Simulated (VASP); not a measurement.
**Lattice constant a of diamond and zinc-blende semiconductors: SCAN against PBE**

VASP (plane waves, PAW); cells keep the symmetry of their structure type. Static lattice, each level at its own minimum.

Here x stands for PBE a and y for SCAN less PBE.

| solid | PBE a (Å) | SCAN less PBE (Å) | cut-off (eV) |
|---|---|---|---|
| SiC | 4.380 | ? | 520 |
| GaN | 4.550 | -0.050 | 520 |
| ZnS | 5.448 | -0.078 | 520 |
| GaP | 5.506 | -0.061 | 520 |
| ZnSe | 5.740 | -0.094 | 520 |
| Sn | 6.656 | -0.104 | 520 |

**Question.** Fit y against x with a straight line, and predict the withheld value at x = 4.380.

**Answer.** With u = x - 5.6, the rows have u = -1.0500, -0.1520, -0.0940, 0.1400, 1.0560. Means: u -0.020000, y -0.0774. About the means, the sum of products is -0.060634 and the sum of squares of u is 2.2672; the slope is their ratio. Least squares gives y = -0.0779 - 0.02674·u. Residuals (row less fit): -0.0002, -0.0042, 0.0144, -0.0124, 0.0021; standard error 0.0113 (degrees of freedom: 3). The slope is -0.0267 with a standard error of 0.0075. At the withheld row, u = -1.2200, so y = -0.0779 - 0.02674 × (-1.2200) = -0.0453 Å. The calculation gives -0.027 Å, 0.0183 Å above the prediction (23.8 % of the range of y over all six solids, SiC included). The row lies outside the fitted rows, so this is an extrapolation. From the scatter of the fitted rows alone, a prediction at this place has a standard error of 0.0153 Å, so the miss is 1.2 times that.

GaN is here a metastable form; wurtzite is the usual one. Sn is here grey tin, stable below 13 °C. The rows are a random draw from the solids of this series computed here; series whose standard error about the line passes 12 to 30 % of the range of y, or with no trend, aren't shown in this form.
